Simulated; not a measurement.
A bare Pd wire along [100], 25 atoms a period, stretched and compressed along its axis from its relaxed period of 2.738 Å, atoms relaxed at each length.

These are PBE (plane waves to 420 eV, PAW) values and carry that method's errors. Mesh 1×1×16. No spin polarisation, so a magnetic state wasn't tested. One-dimensional cell, 19 Å wide. An idealised model, cut from fcc Pd along [100], but no longer fcc: on relaxing, it shortened strongly along its axis and widened, to a body-centred tetragonal packing. The strains and forces are those of this collapsed wire, not of an fcc one. Symmetry and one short period hold its shape; lower forms weren't sought. Buckling under compression is shut out by symmetry and the short period. Energies are free energies at a Fermi–Dirac width of 0.05 eV, from the unstrained cell.

| strain (%) | energy (meV a period) | axial force (nN) |
|---|---|---|
| -3.0 | +231 | -10.07 |
| -1.5 | ___ | ___ |
| 0.0 | 0 | -0.03 |
| +1.5 | ___ | ___ |
| +3.0 | +146 | +4.90 |
| +6.0 | +472 | +7.32 |

Question: Complete the blanks.

Answer: 
- +1.5, energy (meV a period): +40
- +1.5, axial force (nN): +2.96
- -1.5, energy (meV a period): +52
- -1.5, axial force (nN): -4.31
